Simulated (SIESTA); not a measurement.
Effort and miss along a sweep of kgrid.MonkhorstPack: CdIn₂O₄ (Fd-3m, 14 atoms in the cell)

Cell: a = 6.5575 Å, b = 6.5575 Å, c = 6.5575 Å, α = 60.00°, β = 60.00°, γ = 60.00°.

Computed with GGA PBE, numerical atomic orbitals DZP, PseudoDojo PBE standard norm-conserving potentials (rewritten from UPF to PSML) run with SIESTA 5.4.2.

Base settings: XC.functional = GGA; XC.authors = PBE; potentials = PseudoDojo PBE standard; PAO.BasisSize = DZP; PAO.EnergyShift = 0.01 Ry; MeshCutoff = 400 Ry; kgrid.MonkhorstPack = 5 5 5; OccupationFunction = FD; ElectronicTemperature = 10 K; MaxSCFIterations = 150.

Misses are taken against the tightest run, 10 10 10, which need not be fully converged itself. The energy is the free energy per atom.

Core times come from one kind of shared machine and are given to one figure; runs under 30 s give none.

The starting cell comes from a database of computed structures (which also holds hypothetical and non-ambient phases and stackings), without a prior relaxation at this level. Its lattice was rescaled by a random factor within 2.5 % of one. Values carry the incompleteness of an atom-centred basis.

```csv
kgrid.MonkhorstPack,energy less reference (meV/atom),pressure less reference (GPa),largest difference in the force on any atom (eV/Å),core time / reference (rough)
1 1 1,494.33,2.57,0.278,0.2
2 2 2,13.45,-0.08,0.010,0.2
3 3 3,1.11,-0.03,0.001,0.2
4 4 4,0.16,-0.01,0.000,0.3
5 5 5,0.03,0.00,0.000,0.3
6 6 6,0.01,0.00,0.000,0.4
7 7 7,0.00,0.00,0.000,0.4
8 8 8,0.00,0.00,0.000,0.6
10 10 10,0.00,0.00,0.000,1
```

Coarsest setting among those run that, with all tighter ones, holds the energy within 20 meV/atom of the reference: 2 2 2, off by 13 meV/atom; it needs about 0.2 of the reference's time.

Coarsest setting among those run that, with all tighter ones, holds the energy within 0.5 meV/atom of the reference: 4 4 4, off by 0.16 meV/atom; it needs about 0.3 of the reference's time.

The step from 2 2 2 to 8 8 8: it takes the miss in the energy from 13 to 0.00 meV/atom, for roughly 3 times the time.
